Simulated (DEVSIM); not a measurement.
Device: Cr/Ta2O5/SiO2/n-Si capacitor, at 300 K.

Layer 1 from the left is Ta2O5, thickness (nm) 2.30. Layer 2 from the left is SiO2, thickness (nm) 1.40. Layer 3 from the left is Si, thickness (nm) 1400, Nd (cm⁻³) 1.6e17.

Metal gate on the left, work function 4.5 eV. Fixed charge at the semiconductor interface 0 cm⁻² (in units of +e); no interface traps.

Constants are typed, rounded textbook-type inputs, not results; the design itself was drawn at random and stands for no fabricated device. Values at 300 K.

Ta2O5: gap (eV) 4.4, affinity (eV) 3.3, permittivity 24. SiO2: gap (eV) 9, affinity (eV) 0.9, permittivity 3.9. Si: gap (eV) 1.124, affinity (eV) 4.05, permittivity 11.7, Nc (cm⁻³) 2.86e19, Nv (cm⁻³) 3.1e19.

DEVSIM, 1D Poisson equation in equilibrium, Boltzmann statistics, complete ionisation; no quantum confinement or tunnelling. Metal contacts follow the ideal Schottky-Mott rule: no Fermi-level pinning, no interface dipoles.

Question: What does the simulation give for the threshold voltage (band bending 2φF), the minimum of the low-frequency capacitance, the flat-band voltage?

Answer: threshold voltage (band bending 2φF) -0.65 V; minimum of the low-frequency capacitance 0.130 μF/cm²; flat-band voltage 0.32 V.
